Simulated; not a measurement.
A computed series for BP: thickness series

Start from BP in the zinc blende structure (space group F-43m, No. 216).

```
CELL_PARAMETERS angstrom
      0.00000     2.27414     2.27414
      2.27414     0.00000     2.27414
      2.27414     2.27414     0.00000
ATOMIC_POSITIONS crystal
  P  0.75000 0.75000 0.75000
  B  0.00000 0.00000 0.00000
```

Cartesian axes are those of the cell as printed.

Free-standing slabs (2 atom(s) a layer) normal to [110] with 15 Å of vacuum; in-plane cell held at bulk. A single layer of this cut is a row of separate zigzag B–P chains, not a connected sheet, and not the flat honeycomb monolayer of BP.

Levels (PAW, earlier PAW set): PBE (420 eV, spin-orbit coupling left out); r2SCAN (500 eV, without spin-orbit coupling).

The base cell above is that of PBE; each level relaxes its own structures.

| case | band gap, PBE | band gap, r2SCAN |
|---|---|---|
| 1 layer | zero | zero |
| 2 layers | 1.37 eV | 1.64 eV |
| 3 layers | zero | zero |
| 4 layers | 0.63 eV | 0.87 eV |
| 5 layers | 0.55 eV | 0.78 eV |
| 6 layers | 0.50 eV | 0.73 eV |
| 7 layers | 0.24 eV | 0.48 eV |

The two levels differ by at most about 0.27 eV. They put the cases in the same order.

Whether these cells are dynamically stable was not tested. All final runs are without spin polarisation. Bulk BP has a gap of 1.25 eV with PBE and 1.41 eV with r2SCAN, so the zero and small gaps here belong to these thin slabs, not to bulk BP.
